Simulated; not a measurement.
# C on the N site + O on the N site (C_N+O_N) (wurtzite AlN host)

The numbers are results of PBE, PAW (plane waves to 420 eV), not measurements. Cell: 96 sites, 3×2×2; final energies on a 2×2×2 shifted mesh. Sites at the start: the N site; N 3.13 Å away. Both bound states, the neutral one too, carry a point-charge image correction with potential alignment at far atoms. Dielectric constants: PBE linear response of the host. Host gap at this level: 4.03 eV. A cell of this size leaves errors of a few tenths of an eV. PBE underestimates the host's gap, which shifts levels and can delocalise carriers. Spin–orbit coupling is left out. Each state is the lowest found from its start.

| charge | moment (μB) | largest move off a lattice site (Å) | image correction with alignment (eV) |
|---|---|---|---|
| +1 | 1.0 | 0.09 | 0.22 |
| 0 | not spin-polarised | 0.08 | 0.03 |
| −1* | 1.0 | 0.27 | – |

* At this level the carrier isn't localised at the defect: at charge −1 electrons occupy the conduction band. Such a state is shallow or no state of the defect, and this cell gives it no level.

Transition levels above the valence-band maximum: ε(+1/0) = 0.45 eV. On the lower envelope of the bound states, inside the gap: (+1/0) at 0.45 eV.

Flagged in the runs: a host whose relaxation on this sampling wasn't shown to rest.

All states together cost roughly 70 core-minutes.
